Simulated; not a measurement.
(GaP)10/(InP)8 zinc blende (111) superlattice on GaP, space group P3m1.

```
CELL_PARAMETERS angstrom
      3.89351     0.00000     0.00000
     -1.94675     3.37188     0.00000
      0.00000     0.00000    60.61919
ATOMIC_POSITIONS crystal
  Ga 0.00000 0.00000 0.99904
  P  0.00000 0.00000 0.03838
  Ga 0.33333 0.66667 0.05150
  P  0.33333 0.66667 0.09082
  Ga 0.66667 0.33333 0.10395
  P  0.66667 0.33333 0.14326
  Ga 0.00000 0.00000 0.15639
  P  0.00000 0.00000 0.19570
  Ga 0.33333 0.66667 0.20883
  P  0.33333 0.66667 0.24814
  Ga 0.66667 0.33333 0.26127
  P  0.66667 0.33333 0.30058
  Ga 0.00000 0.00000 0.31372
  P  0.00000 0.00000 0.35303
  Ga 0.33333 0.66667 0.36616
  P  0.33333 0.66667 0.40547
  Ga 0.66667 0.33333 0.41861
  P  0.66667 0.33333 0.45793
  Ga 0.00000 0.00000 0.47102
  P  0.00000 0.00000 0.51011
  In 0.33333 0.66667 0.52743
  P  0.33333 0.66667 0.56942
  In 0.66667 0.33333 0.58686
  P  0.66667 0.33333 0.62886
  In 0.00000 0.00000 0.64630
  P  0.00000 0.00000 0.68831
  In 0.33333 0.66667 0.70575
  P  0.33333 0.66667 0.74775
  In 0.66667 0.33333 0.76520
  P  0.66667 0.33333 0.80720
  In 0.00000 0.00000 0.82464
  P  0.00000 0.00000 0.86665
  In 0.33333 0.66667 0.88409
  P  0.33333 0.66667 0.92610
  In 0.66667 0.33333 0.94354
  P  0.66667 0.33333 0.98587
```

The numbers are results of PBE (plane waves to 420 eV, PAW), not measurements. Spin–orbit coupling is left out; PBE gaps are too small against experiment. Its k-point mesh 9×9×1, Fermi–Dirac width 0.01 eV.

**Question.** List the levels next to the gap at Γ of this cell's own (folded) zone, from the top of the valence band (the table ends after a fixed count of bands, which can cut a degenerate set).

**Answer.** 
| band | E − E_v (eV) |
|---|---|
| v4 | -0.124 |
| v3 | -0.124 |
| v2 | 0.000 |
| v1 | 0.000 |
| c1 | 0.355 |
| c2 | 0.807 |
| c3 | 0.869 |
| c4 | 0.928 |
